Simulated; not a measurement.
Start of a relaxation of cubic ZrO2 (1 1 1) on wurtzite GaN (1 0 0) (film strained to the substrate, faces as cut), prepared with a machine-learned potential:

```xyz
76
Lattice="6.1521 0.0000 -0.0308 -3.3675 5.4858 0.0444 -2.5487 -0.1072 27.4815" Properties=species:S:1:pos:R:3 pbc="T T T"
Ga     1.4502     2.5289     2.1409
Ga     3.1563    -0.2081     2.1330
Ga    -1.6190     2.5862     1.3930
Ga     0.1963    -0.1013     1.5804
N      3.1170     3.5847     2.2518
N      4.8251     0.8475     2.2114
N      1.7746     0.8240     1.3393
N      0.0542     3.5724     1.2403
Ga     0.6467     3.9004     4.9920
Ga     2.3106     1.1496     4.9524
Ga    -2.4266     3.9067     4.1273
Ga    -0.7577     1.1838     4.0997
N      2.3242     4.9406     5.0069
N      3.9944     2.1877     4.9919
N      0.9195     2.2044     4.0603
N     -0.7462     4.9277     4.0860
Ga     3.1786    -0.2363     7.7390
Ga     1.4963     2.5055     7.7634
Ga     0.1026    -0.2243     6.8472
Ga    -1.5836     2.5152     6.8729
N      4.8568     0.7948     7.7383
N      3.1731     3.5410     7.7573
N      0.0969     3.5434     6.8505
N      1.7815     0.8021     6.8238
Ga     2.3484     1.1032    10.5311
Ga     0.6685     3.8471    10.5568
Ga    -0.7382     1.1123     9.6334
Ga    -2.4175     3.8631     9.6505
N     -2.1336     2.1475    10.5325
N     -3.8100     4.8775    10.5605
N     -0.7322     4.8865     9.6333
N      0.9471     2.1429     9.6093
Ga     1.5697     2.4489    13.2410
Ga     3.2116    -0.2929    13.2358
Ga    -1.5544     2.4075    12.4143
Ga     0.0570    -0.2426    12.4097
N     -2.9263     3.5108    13.3142
N     -1.3520     0.7180    13.2403
N      1.7771     0.7320    12.3708
N      0.1277     3.4562    12.4065
O     -0.8074     4.6679    15.0582
O      1.7497     2.2710    15.1736
O     -3.6548     5.2575    16.0249
O     -1.4160     5.9382    17.6031
O      0.7246     3.6044    17.3244
O     -1.6327     2.0572    16.4099
O      0.2689     1.7664    18.9274
O      1.0352     5.7657    18.6078
O     -2.8239     3.7161    18.6578
O     -0.6057     4.0200    19.9771
O      2.4454     1.7441    20.2238
O     -3.8419     5.0448    20.7560
O     -1.7195     5.3704    22.0173
O      1.3140     3.1687    22.1629
O     -1.5968     2.1610    21.5844
O     -0.2425     1.4317    23.6518
O      0.4563     5.3600    23.3247
O     -2.6073     3.4129    23.6947
O     -0.1879     3.5326    25.0839
O      2.1555     1.3288    24.5012
O     -3.8637     5.0226    25.5061
O     -1.5253     5.3517    26.6896
O      1.6779     2.6576    26.9802
O     -1.7015     1.7731    26.2245
Zr     0.5100     1.6351    16.7053
Zr     0.3881     5.5130    16.6599
Zr    -2.6211     3.6347    15.4245
Zr    -2.0528     5.4921    19.7582
Zr     1.3328     3.6641    19.3898
Zr    -1.7339     2.1627    19.5195
Zr    -0.5847     3.4400    22.9879
Zr     2.7212     1.6532    22.4585
Zr    -3.6611     4.9934    22.8629
Zr     0.4134     1.5022    25.6797
Zr     0.1517     5.5674    25.4606
Zr    -2.6124     3.5990    26.4719
```

These are PBE (plane waves to 420 eV, PAW) values and carry that method's errors. Spin–orbit coupling is left out; the runs are not spin-polarised. Its k-point mesh 5×4×1, Fermi–Dirac width 0.05 eV.

Held fixed: cell quantities a, b, gamma; free forces relaxed under 0.04 eV/Å.

Q: What does it relax into, and how much energy is released?

A: The energy falls by 0.793 eV, and the end has space group P1.

```xyz
76
Lattice="6.1516 0.0003 -0.0827 -3.3671 5.4856 0.0875 -2.7801 -0.0335 27.4962" Properties=species:S:1:pos:R:3 pbc="T T T"
Ga     1.2615     2.4715     2.1841
Ga     2.8817    -0.1602     2.1573
Ga    -1.8106     2.5984     1.4145
Ga    -0.1595    -0.1597     1.3598
N      2.9043     3.5679     2.1828
N      4.5743     0.8604     2.1511
N      1.4794     0.7922     1.2916
N     -0.1141     3.6089     1.3180
Ga     0.4344     3.8914     5.0203
Ga     2.1111     1.1455     4.9750
Ga    -2.6542     3.9068     4.1408
Ga    -0.9700     1.1702     4.1018
N      2.1146     4.9330     4.9988
N      3.7929     2.1876     4.9620
N      0.7115     2.1973     4.0782
N     -0.9658     4.9238     4.1294
Ga     2.9987    -0.2444     7.7426
Ga     1.3154     2.5006     7.7840
Ga    -0.0923    -0.2327     6.8536
Ga    -1.7763     2.5109     6.8998
N      4.6785     0.7926     7.7240
N      2.9959     3.5384     7.7668
N     -0.0903     3.5396     6.8886
N      1.5927     0.7965     6.8432
Ga     2.1999     1.1097    10.5378
Ga     0.5231     3.8443    10.5867
Ga    -0.9022     1.1126     9.6646
Ga    -2.5798     3.8627     9.7085
N     -2.2787     2.1540    10.6085
N     -3.9547     4.8823    10.6603
N     -0.8889     4.8868     9.7016
N      0.7874     2.1419     9.6470
Ga     1.4689     2.4657    13.2789
Ga     3.0988    -0.2854    13.2224
Ga    -1.6776     2.4145    12.4843
Ga    -0.0697    -0.2175    12.4561
N     -3.0285     3.5367    13.4195
N     -1.4604     0.7395    13.3621
N      1.6504     0.7510    12.4135
N      0.0040     3.4544    12.4740
O     -0.9217     4.6750    15.1318
O      1.6600     2.2880    15.2270
O     -3.7750     5.3000    16.1021
O     -1.5520     5.9668    17.5734
O      0.6743     3.6727    17.3226
O     -1.7487     2.0859    16.4542
O      0.1400     1.8166    18.8554
O      0.7785     5.7970    18.6383
O     -2.8736     3.7488    18.6817
O     -0.6697     4.0027    20.0920
O      2.3246     1.8410    20.1609
O     -3.8131     5.1960    20.6408
O     -1.6939     5.4674    21.9950
O      1.2873     3.3527    22.0322
O     -1.7327     2.1747    21.5852
O     -0.1085     1.5642    23.4521
O      0.5107     5.5465    23.3019
O     -2.6822     3.5678    23.5524
O     -0.1335     3.6915    24.8048
O      2.1632     1.2960    24.5825
O     -3.7693     5.2631    25.7645
O     -1.0042     4.9831    27.0372
O      1.5182     2.6768    26.8856
O     -1.7641     2.0344    26.1197
Zr     0.3719     1.6928    16.6810
Zr     0.2895     5.5618    16.6260
Zr    -2.7340     3.6850    15.4940
Zr    -2.0129     5.5582    19.6673
Zr     1.2525     3.7360    19.3360
Zr    -1.8303     2.1998    19.5436
Zr    -0.6383     3.6291    22.7788
Zr     2.6226     1.7818    22.4893
Zr    -3.7011     5.1334    22.6863
Zr     0.3044     1.7932    25.4686
Zr     0.2380     5.6252    25.5050
Zr    -2.7196     3.7024    26.7275
```
